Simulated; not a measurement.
**Point defect N_O+V_O in metastable polar orthorhombic HfO2**

These are PBE, PAW (plane waves to 420 eV) values and carry that method's errors. A supercell of 96 sites (2×2×2 repeats of a cell of 12 atoms) was used; the energies come from a 2×2×2 shifted sampling of its zone. Sites at the start: the O(2) site; O(1) 2.55 Å away. Charged cells carry a point-charge image correction with potential alignment at far atoms. Dielectric constants: PBE linear response of the host. Host gap at this level: 4.36 eV. These values are not converged in cell size to better than tenths of an eV. PBE underestimates the host's gap, which shifts levels and can delocalise carriers. Spin–orbit coupling is left out, which matters for these heavy elements. Each state is the lowest found from its start.

Formation energies E_f are given with the Fermi level at the valence-band maximum. Chemical conditions: Hf-rich (Δμ(O) = -5.15 eV, Δμ(N) = -3.31 eV, bounded by rock-salt HfN; only phases computed here count, gases as isolated molecules at 0 K). Reference phases: N: N2 molecule in a box, O: O2 molecule in a box.

The name describes the start; the neighbours show where the atoms ended.

Charges with a result: +1, 0. Others weren't obtained, and one of them could lie lower, also by skipping a charge.

```tsv
charge	moment (μB)	point group	largest move off a lattice site (Å)	neighbours of the last N atom of the defect at the end (Å)	image correction with alignment (eV)	E_f, Hf-rich (eV)
+1	not spin-polarised	C1	0.33	Hf 2.08, Hf 2.13, Hf 2.24, Hf 2.27	-0.01	-1.00
0	1.0	C1	0.18	Hf 2.09, Hf 2.15, Hf 2.15, Hf 2.22	0.00	1.95
```

Point groups are those of the whole cell at tolerances of 0.03 and 0.1 Å ("near" where only the looser one holds); none is given for unsettled states.

Transition levels above the valence-band maximum: ε(+1/0) = 2.95 eV. On the lower envelope of the bound states, inside the gap: (+1/0) at 2.95 eV.

Flagged in the runs: a host whose relaxation on this sampling wasn't shown to rest, a strain field that reaches the edge of the cell.

All states together cost very roughly 4 core-hours.
